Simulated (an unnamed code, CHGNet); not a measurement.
**ZrSiO₄ (I4₁/amd, No. 141): properties by level of theory**

```csv
level (code),equilibrium lattice constant a (Å),c axis length (Å)
CHGNet 0.3.0 (CHGNet),6.706,6.042
CHGNet-r²SCAN (CHGNet),6.610,6.006
r²SCAN (unnamed code),6.624,5.989
r²SCAN-D4 (unnamed code),6.610,5.981
r²SCAN+rVV10 (unnamed code),6.607,5.984
```

The unnamed code's density-functional and Hartree–Fock values are scalar-relativistic unless marked +SOC, with PAW data made under PBE.

Computed values are for the static lattice.

The unnamed code is a program for electronic structure.
